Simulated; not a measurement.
Take AlN in the rock salt structure (space group Fm-3m, No. 225; a = 4.045 Å; a cell from a computed database, its experimental status unchecked) as the base. Axes: x, y, z lie along the cube axes.

It is then changed as follows: tensor shear ε_yz = −2.97 % (engineering shear γ = -0.0594), atoms relaxed at fixed cell.

Levels (PAW): PBEsol (420 eV, without spin-orbit coupling); r2SCAN (500 eV, spin-orbit coupling left out).

The geometry is relaxed with PBEsol.

| Quantity | Value |
|---|---|
| PBEsol smallest direct gap | 5.07 eV |
| PBEsol gap character | indirect, Γ → X |
| PBEsol lowest conduction level above the VBM at special points | X 3.40 eV; T 4.13 eV; F₂ 4.59 eV; Σ₀ 4.59 eV |

**Question.** Predict the smallest direct gap, gap character and lowest conduction level above the VBM at special points from r2SCAN.

**Answer.** The smallest direct gap goes up by 0.80 eV (5.07 eV → 5.87 eV); the gap character stays indirect, Γ → X; the lowest conduction level above the VBM at special points changes from X 3.40 eV; T 4.13 eV; F₂ 4.59 eV; Σ₀ 4.59 eV to X 4.25 eV; T 5.04 eV; F₂ 5.47 eV; Σ₀ 5.47 eV.

Single points use the geometry relaxed with PBEsol. The cells carry an imposed strain or load. Stability against distortions was not tested. This is not the structure that AlN has at room temperature and ambient pressure. Labels are those of the standard path for the cell's own space group.
